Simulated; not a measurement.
A periodic model of amorphous Cu20Sn10O30:

```xyz
60
Lattice="9.4788 0.0000 0.0000 0.0000 9.4788 0.0000 0.0000 0.0000 9.4788" Properties=species:S:1:pos:R:3 pbc="T T T"
Cu     1.4288     8.7849     1.4089
Cu     9.1685     4.7392     3.2835
Cu     6.3588     2.9451     3.1544
Cu     1.1772     7.2552     3.7873
Cu     2.1166     8.9023     8.1136
Cu     1.5931     2.7179     4.6781
Cu     6.1397     1.4224     0.6293
Cu     7.7916     2.0421     5.0909
Cu     3.3820     1.1054     3.6267
Cu     1.2165     0.3505     5.9254
Cu     0.1756     1.5685     2.0045
Cu     9.4459     7.5927     6.1592
Cu     8.7309     7.4087     1.8552
Cu     8.4216     9.2355     0.0620
Cu     5.3973     8.5449     0.4215
Cu     3.5738     7.4087     2.5227
Cu     3.2469     5.9387     4.5968
Cu     9.0989     1.6559     8.0329
Cu     3.2611     1.0294     0.8974
Cu     9.0911     3.6143     0.5620
Sn     6.0857     5.5986     1.5411
Sn     9.0514     4.5476     6.6201
Sn     2.6541     4.1206     2.0543
Sn     6.5625     5.9253     5.0487
Sn     6.0124     9.1060     3.6273
Sn     6.3557     0.1419     6.9914
Sn     6.2423     3.8371     8.3293
Sn     1.1085     5.9581     9.0444
Sn     4.4477     6.4748     7.7750
Sn     2.8696     2.8626     7.7770
O      8.2322     9.3575     7.6858
O      6.0914     7.6978     2.0472
O      5.8296     1.7742     8.2219
O      6.5178     1.1962     2.4548
O      5.0261     8.4650     7.9586
O      9.3787     2.9258     5.4165
O      3.9967     8.8573     3.7649
O      3.2169     8.6471     0.9484
O      9.1374     6.3831     7.5897
O      9.1273     9.2489     1.8011
O      4.3131     4.3803     7.8011
O      0.4821     8.6782     4.7249
O      1.4462     4.3769     7.5359
O      4.6525     6.3090     5.7538
O      6.1063     5.9600     8.9199
O      6.9239     4.4845     6.4593
O      3.9314     5.6847     1.5483
O      8.6691     5.7577     4.8973
O      0.5865     3.4134     2.1501
O      3.1376     2.9272     3.6430
O      8.1445     5.6675     1.7689
O      6.8028     7.9697     5.1678
O      8.3468     3.4617     8.3328
O      2.9990     2.8434     0.4540
O      1.8316     5.5031     3.4744
O      2.5495     7.0769     7.9930
O      1.5076     1.1359     7.6289
O      6.1654     1.1015     5.2127
O      5.9817     4.7972     3.4914
O      6.1817     3.6240     0.8832
```

The numbers are results of PBE, scalar-relativistic without spin-orbit coupling (plane waves to 420 eV, PAW), not measurements.

The cell was made by melting and quenching with the CHGNet potential and then relaxed with DFT. O atoms were pushed apart under 1.9 Å during the dynamics, to hinder bonds among them. The hot cell started wider than the set density and was brought back towards it in steps. It is the lowest in DFT energy of 2 quenches. It is a model cell: composition and starting density were chosen by hand, and all elements were melted together. No dispersion term was used. Its density started from a set value of 5.80 and ended at 5.73 g/cm³. The quench (nominally 190 K/ps over its main leg) was far faster than any real one, so the model tends to hold more defects than a real film. A cell of this size samples the disorder only roughly. The volume was free in the relaxation, at fixed shape. Stress components on the final sampling reach 1.1 GPa. On a 2×2×2 Γ-centred mesh force components of up to 0.19 eV/Å stay, since the relaxation ran on the zone centre alone.

Bonds are counted up to Cu-Cu 2.90 Å, Cu-Sn 2.98 Å, Cu-O 2.42 Å, Sn-Sn 3.06 Å, Sn-O 2.64 Å, O-O 1.58 Å. Two cations that share two anions don't count as bonded, nor two that share one unless they lie closer than Cu-Cu 2.82 Å, Cu-Sn 2.90 Å, Sn-Sn 2.97 Å.

### Question
Give the coordination numbers, mean bond lengths and angles.

### Answer

```json
{
  "Mean coordination of Cu by anions": "2.40 (13 with 2, 6 with 3, 1 with 4); 47 close contacts or bonds to cations besides",
  "Mean coordination of Sn by anions": "5.00 (1 with 3, 1 with 4, 5 with 5, 3 with 6); 1 close contacts or bonds to cations besides",
  "Mean coordination of O": "3.27 (22 with 3, 8 with 4)",
  "Mean Sn-O bond": "2.104 Å (spread 0.077 Å, 50 counted)",
  "Mean Cu-O bond": "1.944 Å (spread 0.133 Å, 48 counted)",
  "Mean Cu-Cu close contact": "2.660 Å (spread 0.114 Å, 23 counted)",
  "Bond angle at Cu": "mean 103.1°, spread 36.4° (close contacts to cations included, not O-Cu-O alone)",
  "Bond angle at Sn": "mean 105.5°, spread 28.6°",
  "Bond angle at O": "mean 112.2°, spread 19.4°"
}
```
